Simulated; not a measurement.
Li2O2: pressure series

Consider Li2O2 (space group P6_3/mmc, No. 194; a = 3.161 Å, c = 7.690 Å; with O–O pairs, as in a peroxide).

Cell and atoms are relaxed at each pressure.

Computed with plane-wave PAW DFT at the PBE level (unnamed code 420 eV), without spin-orbit coupling.

Candidates:
(a) pressure 10 GPa
(b) pressure 3 GPa
(c) pressure −1 GPa

Before the change:

The c/a ratio is 2.433.

Order them by c/a ratio, highest first.

(c) pressure −1 GPa (2.435), (b) pressure 3 GPa (2.427), (a) pressure 10 GPa (2.418)

Load acts through the strain it causes; cell and atoms are relaxed under it. Whether these cells are dynamically stable was not tested. Competing high-pressure phases were not computed.
